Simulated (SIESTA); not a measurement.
Several settings converged on a (001) slab of Bi (cut from a parent of space group no. 166; 6 atoms in the cell)

```
Bi
1.0
    4.52725     0.00000     0.00000
   -2.26363     3.92071     0.00000
    0.00000     0.00000    23.45631
Bi
6
Direct
  0.00000   0.00000   0.36618
  0.66667   0.33333   0.29843
  0.66667   0.33333   0.53387
  0.33333   0.66667   0.46613
  0.33333   0.66667   0.70157
  0.00000   0.00000   0.63382
```

Base method: GGA PBEsol, numerical atomic orbitals DZP, PseudoDojo PBEsol standard norm-conserving potentials (rewritten from UPF to PSML) in SIESTA.

Base settings: XC.functional = GGA; XC.authors = PBEsol; potentials = PseudoDojo PBEsol standard; PAO.BasisSize = DZP; PAO.EnergyShift = 0.01 Ry; MeshCutoff = 400 Ry; kgrid.MonkhorstPack = 4 4 1; OccupationFunction = MP; OccupationMPOrder = 0; ElectronicTemperature = 0.1 eV.

Core times come from one kind of shared machine, to one figure; runs under 30 s give none.

**The vacuum**

The mesh stays at the base's, so the ladder's end is converged at best in this setting alone.

Only quantities that move along the ladder and can be compared are tabulated; forces are left out, as grid noise moves with the cell. The mesh has only one k-point along the surface normal. At narrow vacuums the slabs couple and bands disperse that way, so the wide gaps there are artefacts of the mesh, not band gaps of the material: bulk Bi is a semimetal. The free energies there carry the same sparse sampling.

| vacuum between outermost atoms (Å) | free energy less the last step's (meV/atom) | gap on the mesh (eV) |
|---|---|---|
| 3.0 | -173.68 | 1.593 |
| 4.0 | -79.29 | 1.047 |
| 5.0 | -23.82 | 0.518 |
| 6.0 | -1.43 | 0.090 |
| 7.0 | 0.00 | 0.013 |
| 8.0 | 0.01 | 0.013 |
| 10.0 | 0.01 | 0.013 |
| 12.0 | 0.03 | 0.013 |
| 14.0 | 0.00 | 0.013 |
| 17.0 | -0.01 | 0.013 |
| 20.0 | 0.00 | 0.013 |
| 25.0 | 0.02 | 0.013 |
| 30.0 | 0.00 | 0.013 |

Smallest vacuum between outermost atoms (Å) that holds the free energy within 2 meV/atom of the last step, with all finer ones: 6.0; the step before is off by 24 meV/atom.

Smallest vacuum between outermost atoms (Å) that holds the gap on the mesh within 0.02 eV of the last step, with all finer ones: 7.0; the step before is off by 0.077 eV.

**The k-point mesh**

Only quantities that move along the ladder and can be compared are tabulated.

```csv
kgrid.MonkhorstPack,free energy less the last step's (meV/atom),largest difference of a force vector from the last step's (eV/Å),core time / last (rough)
2 2 1,273.99,0.827,0.5
3 3 1,17.66,0.453,0.5
4 4 1,-14.74,0.233,0.5
5 5 1,-8.53,0.146,0.5
6 6 1,-4.78,0.081,0.7
7 7 1,-3.01,0.041,0.7
8 8 1,-1.87,0.025,0.4
10 10 1,-0.36,0.006,0.9
12 12 1,0.38,0.006,0.8
13 13 1,0.46,0.005,1
16 16 1,0.21,0.003,0.8
18 18 1,0.05,0.004,1
22 22 1,0.00,0.000,1
```

Coarsest kgrid.MonkhorstPack that holds the free energy within 1 meV/atom of the last step, with all finer ones: 10 10 1; the step before is off by 1.9 meV/atom.

Coarsest kgrid.MonkhorstPack that holds the forces within 0.02 eV/Å of the last step, with all finer ones: 10 10 1; the step before is off by 0.025 eV/Å.

**The cutoff of the real-space grid**

The mesh stays at the base's, so the ladder's end is converged at best in this setting alone.

Only quantities that move along the ladder and can be compared are tabulated.

| MeshCutoff | free energy less the last step's (meV/atom) | core time / last (rough) |
|---|---|---|
| 200 Ry (201 Ry used) | -5.23 | – |
| 280 Ry (288 Ry used) | -2.62 | 0.3 |
| 340 Ry (366 Ry used) | -0.95 | 0.4 |
| 400 Ry (414 Ry used) | -0.87 | 0.4 |
| 480 Ry (514 Ry used) | -0.40 | 0.9 |
| 600 Ry (647 Ry used) | -0.17 | 0.8 |
| 800 Ry (804 Ry used) | 0.00 | 1 |

State of the free energy at the end of the ladder: still drifting one way, by 0.40 meV/atom over the last two steps, so the last step is no safe reference.

On the base run: the starting cell has typed, rounded lattice constants, without a prior relaxation at this level. The slab is cut from that crystal, and its faces are unrelaxed. Its lattice was rescaled by up to half a per cent. Spin-orbit coupling is off. Values carry the incompleteness of an atom-centred basis.

Left out of this page: 1 run of the series outside the window shown, repeating another row's setting, or not comparable.
